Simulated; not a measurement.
Input and output of a self-consistent single point for the (001) slab of BP (cut from a parent of space group no. 216; 12 atoms in the cell) (unnamed code).

Method of the run: PBE, PAW files (plane waves; the unnamed code).

```yaml
crystal:
  lattice:
    - [3.20471, 0.00000, 0.00000]
    - [-3.20471, 3.20471, 0.00000]
    - [0.00000, 0.00000, 26.46330]
  atoms:
    - { symbol: B, position: [0.96888, 0.97690, 0.38976] }
    - { symbol: B, position: [0.96168, 0.48924, 0.30797] }
    - { symbol: B, position: [0.04169, 0.01071, 0.56397] }
    - { symbol: B, position: [0.02020, 0.48454, 0.47249] }
    - { symbol: B, position: [0.03038, 0.01745, 0.73669] }
    - { symbol: B, position: [0.01091, 0.51392, 0.64921] }
    - { symbol: P, position: [0.43661, 0.48168, 0.35266] }
    - { symbol: P, position: [0.50139, 0.99766, 0.26334] }
    - { symbol: P, position: [0.55056, 0.53549, 0.52321] }
    - { symbol: P, position: [0.44522, 0.98776, 0.43781] }
    - { symbol: P, position: [0.51177, 0.51292, 0.69679] }
    - { symbol: P, position: [0.52072, 0.99171, 0.60610] }
```

Reference input (self-consistent single point, DFT, PBE, plane waves, PAW files): basis.ecutwfc = 420 eV; kpoints.mp_grid.grid = 12 8 1; hamiltonian.xc = pbe; hamiltonian.pseudopotentials = {kind: paw} (the program's default PAW files); scf.occupations.method = fermi_dirac; scf.occupations.width = 0.1 eV. This run's input differs from it in these lines:

Unnamed-code input:
```diff
@@ -19,3 +19,3 @@
 basis:
-  ecutwfc: 420.0
+  ecutwfc: 335.0
 kpoints:
```

Log, with long lists cut:

```
SCF iter   1: F=—  HF=-5472.405056 eV  |F-HF|=—  |Δ(HF+E_count)|=         —  Δρ=6.20e-2  dr2=1.72e1  ethr=3.10e-3  ⟨swp⟩=9.8  Hψ=12041  notcnv=0  defer=58
all-band conjugate gradients solve this SCF's bands
preconditioner: auto → LDOS
SCF iter   2: F=—  HF=-5471.885499 eV  |F-HF|=—  |Δ(HF+E_count)|=   5.20e-1  Δρ=4.63e-2  dr2=4.00e1  ethr=3.10e-3  ⟨swp⟩=4.8  Hψ=5990  notcnv=0  defer=108  recentre
   [... lines left out ...]
SCF iter   9: F=—  HF=-5468.612778 eV  |F-HF|=—  |Δ(HF+E_count)|=   3.39e-5  Δρ=2.97e-5  dr2=6.58e-6  ethr=1.68e-7  ⟨swp⟩=2.5  Hψ=2872  notcnv=0  defer=141
SCF iter  10: F=—  HF=-5468.612779 eV  |F-HF|=—  |Δ(HF+E_count)|=   8.43e-7  Δρ=1.15e-5  dr2=8.10e-7  ethr=1.37e-8  ⟨swp⟩=2.2  Hψ=2672  notcnv=0  defer=141
SCF iter  11: F=—  HF=-5468.612779 eV  |F-HF|=—  |Δ(HF+E_count)|=   2.88e-7  Δρ=5.41e-6  dr2=2.85e-7  ethr=1.69e-9  ⟨swp⟩=2.1  Hψ=2787  notcnv=0  defer=141
SCF iter  12: F=-5468.612779 eV  HF=-5468.612779 eV  |F-HF|=9.17e-9  |Δ(HF+E_count)|=   4.56e-8  Δρ=1.91e-6  dr2=3.49e-8  ethr=2.08e-10  ⟨swp⟩=15.9  Hψ=12314  notcnv=0
SCF 1 converged in 12 iterations: F = -5468.612779 eV  dr2 = 3.49e-8
Free energy (F): -5468.612779 eV
Internal energy: -5468.493159 eV  (E = F + TS)
E sigma→0 (E₀):  -5468.552969 eV
Entropy (-TS):   -0.119620 eV (-9.968 meV/atom)
Fermi energy:    1.932493 eV
--- Forces (eV/Å), atoms counted from 1 ---
  atom   1  B     -0.88952720     0.56060239     2.25758743
  atom   2  B     -0.20244433     0.17690734    -0.29543788
  atom   3  B     -0.31304851     1.13935267     0.21007922
  atom   4  B     -0.81732806     0.97427806     3.58522078
  atom   5  B     -0.05634702    -0.24510947    -1.22600036
  atom   6  B      0.41881107    -0.96486429     0.83702735
  atom   7  P      0.86706685    -0.18729852    -2.10322404
  atom   8  P     -0.34683616    -0.28867223     0.64787588
  atom   9  P      0.31298281    -2.23014404    -2.24940208
   [... lines left out ...]
  atom  12  P     -0.40766567     1.23064429     0.97393116
--- Stress (GPa, compression-positive) ---
       -3.713442       0.077426       0.555761
        0.077426       2.724382      -0.121758
        0.555761      -0.121759      -0.955725
  P = ⅓ Tr σ = -0.6483 GPa (-6.483 kbar)
  The stress holds the Pulay correction. Without it, at fixed plane waves, as pw.x and ABINIT print it: P = -1.1891 GPa
```

The run converged in 12 iterations. Against the reference run the free energy rises by 10.2 meV/atom and the largest force hardly changes (3.810 to 3.804 eV/Å).

The starting cell comes from a database of computed structures (which also holds hypothetical and non-ambient phases and stackings), without a prior relaxation at this level. The slab is cut from that crystal, and its faces are unrelaxed. Its atoms were displaced at random. Spin polarisation is off, though cut faces can carry moments; the slab shows no gap. The two faces of this cut differ, and no dipole correction was used. Forces in this geometry exceed 1 eV/Å. The cutoff lies below the one recommended for these files.

Cost on one core of a shared machine: roughly 50 s.
